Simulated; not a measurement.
## Short convergence ladders for Cs3K (P3m1, 8 atoms in the cell)

```
CELL_PARAMETERS angstrom
     10.75409     0.00000     0.00000
     -5.37704     9.31332     0.00000
      0.00000     0.00000     8.67981
ATOMIC_POSITIONS crystal
  K  0.33333 0.66667 0.75576
  K  0.66667 0.33333 0.25000
  Cs 0.16954 0.33908 0.25000
  Cs 0.83046 0.66092 0.75000
  Cs 0.83046 0.16954 0.75000
  Cs 0.16954 0.83046 0.25000
  Cs 0.66092 0.83046 0.25000
  Cs 0.33908 0.16954 0.75000
```

Base method: LDA (PW92), default PAW files made with PBE (plane waves).

Base settings: basis.ecutwfc = 420 eV; kpoints.mp_grid.grid = 2 2 2; hamiltonian.xc = lda; hamiltonian.pseudopotentials = {kind: paw} (the program's default PAW files); scf.occupations.method = gaussian; scf.occupations.width = 0.1 eV.

The count of work is k-points × plane waves × bands × iterations; it is no time. Core times come from one kind of shared machine, to one figure; runs under 30 s give none.

**The cutoff for other potential files**

Level: DFT, LDA (PW92), plane waves, harder PAW files (source: dft) made with PBE.

In this ladder: hamiltonian.pseudopotentials = {kind: paw, source: dft}.

The second cell is the first with its lattice scaled by 0.98.

The mesh stays at the base's, so the ladder's end is converged at best in this setting alone.

Only quantities that move along the ladder and can be compared are tabulated.

```csv
basis.ecutwfc,free energy less the last step's (meV/atom),energy of the compressed cell less the first (meV/atom),pressure without the Pulay estimate (GPa),count of work / last
235 eV,1823.78,-16.89,-11.58,0.097
285 eV,441.49,-15.32,-4.25,0.13
365 eV,26.43,-16.42,-0.83,0.19
440 eV,1.10,-16.38,-0.46,0.25
520 eV,0.54,-16.39,-0.45,0.32
625 eV,0.34,-16.39,-0.45,0.42
780 eV,0.14,-16.39,-0.45,0.59
1040 eV,0.00,-16.39,-0.45,1.0
```

Coarsest basis.ecutwfc that holds the energy of the compressed cell less the first within 0.2 meV/atom of the last step, with all finer ones: 365 eV, at 0.19 of the last step's count of work; the step before is off by 1.1 meV/atom.

Coarsest basis.ecutwfc that holds the free energy within 1 meV/atom of the last step, with all finer ones: 520 eV, at 0.32 of the last step's count of work; the step before is off by 1.1 meV/atom.

Coarsest basis.ecutwfc that holds the pressure without the Pulay estimate within 0.2 GPa of the last step, with all finer ones: 440 eV, at 0.25 of the last step's count of work; the step before is off by 0.38 GPa.

The energy difference between the two cells stays within 1 meV/atom of the last step's from 365 eV on, the total only from 520 eV on: much of the error is common to both cells and cancels.

At the lowest cutoff the pressure without the Pulay estimate lies 11.1 GPa under the last step's, the usual sign of Pulay stress in an incomplete plane-wave basis.

**The relaxed cell against the cutoff**

On Cs₃K (P6_3/mmc, 8 atoms in the cell): atoms on their sites.

In this ladder: relax = cell and atoms.

The mesh stays at the base's, so the ladder's end is converged at best in this setting alone.

Only quantities that move along the ladder and can be compared are tabulated.

| basis.ecutwfc | relaxed volume (Å³/atom) | relaxation steps | core time / last (rough) |
|---|---|---|---|
| 210 eV | 86.934 | 14 | 0.3 |
| 250 eV | 87.009 | 11 | 0.3 |
| 295 eV | 87.647 | 8 | 0.3 |
| 355 eV | 87.721 | 6 | 0.3 |
| 420 eV | 87.074 | 6 | 0.3 |
| 505 eV | 87.093 | 6 | 0.5 |
| 630 eV | 87.074 | 6 | 0.7 |
| 840 eV | 87.076 | 6 | 1 |

Coarsest basis.ecutwfc that holds the relaxed volume within 0.174 Å³/atom of the last step, with all finer ones: 420 eV, at about 0.3 of the last step's time; the step before is off by 0.64 Å³/atom.

On the base run: the starting cell comes from a database of computed structures (which also holds hypothetical and non-ambient phases and stackings), without a prior relaxation at this level. Its lattice was rescaled by up to half a per cent. One atom was moved a little off its site on purpose.

Keys are those of the program.
